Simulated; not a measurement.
**The (110) surface of beta Mo2N in its 1x1 cell (cut with top plane 2 Mo + N, bottom plane 2 Mo + N), outermost plane spacing 1.50 Å in the ideal cut**

These are r2SCAN, at the PBE geometry (plane waves to 500 eV, PAW) values and carry that method's errors.

Model: 24-atom slab, Mo16N8, 10.5 Å thick at the start, 8x8x1 mesh, Fermi-Dirac 0.1 eV, dipole correction, single point; on the structure that PBE left under its start's symmetry; no spin, no spin-orbit, no U.

```
Item                                                  Result
-----------------------------------  -----------------------
surface energy (mean of both faces)                2.75 J/m²
work function of the top face                        4.11 eV
cost                                 roughly 14 core-minutes
```
